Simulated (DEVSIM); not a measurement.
Device: Pt/ZrO2/SiO2/p-Si capacitor, at 300 K.

| layer (left to right) | material | thickness (nm) | Na (cm⁻³) |
|---|---|---|---|
| 1 | ZrO2 | 18.0 | - |
| 2 | SiO2 | 1.00 | - |
| 3 | Si | 520 | 1.2e18 |

Metal gate on the left, work function 5.6 eV. Fixed charge at the semiconductor interface -3.1e10 cm⁻² (in units of +e); no interface traps.

This is a model device: material constants are rounded textbook-type values typed into the input, and sizes, dopings and lifetimes were drawn at random. Values at 300 K.

```csv
parameter,ZrO2,SiO2,Si
gap (eV),5.7,9,1.124
affinity (eV),2.6,0.9,4.05
permittivity,25,3.9,11.7
Nc (cm⁻³),-,-,2.86e19
Nv (cm⁻³),-,-,3.1e19
```

DEVSIM, 1D Poisson equation in equilibrium, Boltzmann statistics, complete ionisation; no quantum confinement or tunnelling. Metal contacts follow the ideal Schottky-Mott rule: no Fermi-level pinning, no interface dipoles.

The ZrO2 thickness was swept, all else fixed.

```
ZrO2 thickness (μm)  capacitance of the dielectric stack (μF/cm²)  threshold voltage (band bending 2φF) (V)  minimum of the low-frequency capacitance (μF/cm²)
-------------------  --------------------------------------------  ----------------------------------------  -------------------------------------------------
0.0072                                                       1.63                                      1.85                                              0.291
0.0099                                                       1.36                                      1.93                                              0.280
0.013                                                        1.14                                      2.01                                              0.271
0.015                                                        1.03                                      2.07                                              0.264
0.018                                                       0.907                                      2.15                                              0.254
0.022                                                       0.779                                      2.27                                              0.243
```

From the first row to the last the capacitance of the dielectric stack goes from 1.63 to 0.779. From the first row to the last the threshold voltage (band bending 2φF) goes from 1.85 to 2.27.
